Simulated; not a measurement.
VO2 under a change: non-magnetic

Base system: VO2 in the rutile structure (space group P4_2/mnm, No. 136; a = 4.540 Å, c = 2.830 Å; ferromagnetic).

Perturbation: the non-magnetic state is imposed and the cell is relaxed again.

Calculations: r2SCAN/PAW, no spin-orbit coupling. k-mesh 10×10×17 (Γ-centred); smearing 0.05 eV (Fermi–Dirac), for the changed cell.

| quantity | base | changed | shift |
|---|---|---|---|
| volume per atom | 9.72 Å³ | 9.61 Å³ | -0.11 Å³ |
| lattice parameter a | 4.540 Å | 4.564 Å | +0.024 Å |
| c/a ratio | 0.623 | 0.607 | -0.0167 |
| space group (of the atoms, moments ignored) | P4_2/mnm (No. 136) | P4_2/mnm (No. 136) | – |
| shortest interatomic distance | 1.910 Å | 1.900 Å | -0.010 Å |
| energy relative to the base (σ→0) (to 0.01 eV only: unlike meshes or grids) | 0.00 eV/atom | +0.07 eV/atom | +0.07 eV/atom |
| band gap | zero | zero | – |

The magnetic state is the one reached from the starting moments; the real material's order can differ, and small cells can't hold many antiferromagnetic ones. Stability against distortions was not tested. No Hubbard U is applied, and correlation can decide whether such a compound is a metal. Spin-polarised in the final run: base; the other runs are not.
